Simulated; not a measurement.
Start from LuAl$_{3}$ in the Cu3Au type structure (space group Pm-3m, No. 221; a = 4.146 Å; a cell from a computed database, its experimental status unchecked; relaxed with 0.1 eV smearing). Axes: x, y, z lie along the cube axes.

It is then changed as follows: the cell is stretched by 1.38 % along z with no lateral relaxation, atoms relaxed at fixed cell.

Levels (PAW): PBEsol (420 eV, no SOC); PBEsol+SOC (420 eV, spin-orbit coupling included).

The geometry is relaxed with PBEsol.

```
Property            Value
---------------  --------
PBEsol pressure  -1.1 GPa
```

With PBEsol+SOC at the same geometry, the pressure falls by 0.2 GPa (-1.1 GPa → -1.3 GPa).

Single points use the geometry relaxed with PBEsol. The spin-orbit shifts are approximate. The cells carry an imposed strain or load. Stability against distortions was not tested.
